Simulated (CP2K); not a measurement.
Checking a run of CP2K on LiHF2 (C2/m, 4 atoms in the cell). The aim is a self-consistent single point with DFT PBEsol, GPW, DZVP-MOLOPT-SR-GTH basis, GTH-PBE potentials (GTH_POTENTIALS).

Cell that was meant: a = 3.0426 Å, b = 3.0426 Å, c = 5.0156 Å, α = 116.20°, β = 116.20°, γ = 62.14°.

Part of the input:

```
      EPS_DEFAULT 1E-10
    &END QS
    &MGRID
      CUTOFF 60
      REL_CUTOFF 50
      NGRIDS 5
    &END MGRID
```

Output, abridged:

```
 GLOBAL| Method name                                                        CP2K
   [... lines left out ...]
                           18                18.000                        1.000

 Number of electrons:                                                         18
 Number of occupied orbitals:                                                  9
 Number of molecular orbitals:                                                13

 Number of orbital functions:                                                 37
 Number of independent orbital functions:                                     37
 SCF WAVEFUNCTION OPTIMIZATION

  Step     Update method      Time    Convergence         Total energy    Change
     1 NoMix/Diag. 0.20E+00      -     1.08829858       -54.1765728597 -5.42E+01
     2 Broy./Diag. 0.20E+00      -     0.03083449       -53.4614140275  7.15E-01
     3 Broy./Diag. 0.20E+00      -     0.06750404       -54.2301036695 -7.69E-01
     4 Broy./Diag. 0.20E+00      -     0.04168322       -54.7198078325 -4.90E-01
     5 Broy./Diag. 0.20E+00      -     0.00385806       -54.4491355146  2.71E-01
     6 Broy./Diag. 0.20E+00      -     0.00349897       -54.4632985845 -1.42E-02
   [... 5 lines left out ...]
    12 Broy./Diag. 0.20E+00      -     0.00000775       -54.4805096460  7.63E-07
    13 Broy./Diag. 0.20E+00      -     0.00000013       -54.4805085936  1.05E-06
    14 Broy./Diag. 0.20E+00      -     0.00000026       -54.4805098311 -1.24E-06
    15 Broy./Diag. 0.20E+00      -     0.00000002       -54.4805100161 -1.85E-07
  *** SCF run converged in    15 steps ***

  Overlap energy of the core charge distribution:               0.00000000000039
  Self energy of the core charge distribution:               -136.38247221850733
  Core Hamiltonian energy:                                     36.41820509878968
  Hartree energy:                                              56.83061723302881
  Exchange-correlation energy:                                -11.34686012944196
  Smearing free energy correction:                              0.00000000000000
  Fermi energy:                                                 0.10239076091766

  Total energy:                                               -54.48051001613040
  Total energy (extrapolated to sigma->0):                    -54.48051001613040

   [... lines left out ...]
 STRESS|                        x                   y                   z
 STRESS|      x       -2.51344749989E+06   4.44431728650E+06  -1.75506018929E+06
 STRESS|      y        4.44431728650E+06  -7.21198060820E+06  -1.05744743314E+06
 STRESS|      z       -1.75506018929E+06  -1.05744743314E+06  -1.51630970802E+07
 STRESS| 1/3 Trace                                            -8.29617506278E+06
```

Problem. Is anything amiss in this input, and did it matter?

Solution. The run is not sound. The fault is a density grid far too coarse for these potentials and this basis. In GPW the cutoff sets the grid that holds the electron density, not the Gaussian basis of the orbitals. Far too low a cutoff cannot resolve the density near the nuclei, and energies, forces and stress go wrong. To fix it, raise the grid cutoff again and check convergence. The run converged in 15 iterations without an error; against the sound input the free energy rises by 13.8 eV/atom, the pressure goes from -3.39 to -829.6 GPa, the largest force goes from 0.326 to 736.1 eV/Å and the gap on the mesh goes from 7.944 to 5.200 eV.

The sound input it was made from differs as follows (other fixes are possible):
```diff
-      CUTOFF 60
+      CUTOFF 550
```

With that input, the run converged in 16 iterations: free energy E − TS -1537.5607 eV; top of the valence band (on the code's own zero) -2.32 eV; gap on the k-point mesh 7.94 eV; pressure -3.39 GPa; largest force (vector length) 0.326 eV/Å (DFT PBEsol, GPW, DZVP-MOLOPT-SR-GTH basis, GTH-PBE potentials (GTH_POTENTIALS)).

On the sound input: the starting cell comes from a database of computed structures (which also holds hypothetical and non-ambient phases and stackings), without a prior relaxation at this level. Its lattice was rescaled by a random factor within 2.5 % of one. Values carry the incompleteness of an atom-centred basis. The potentials were made for another functional than the one used. With a pressure of about -3 GPa the cell is away from its equilibrium volume at this level.
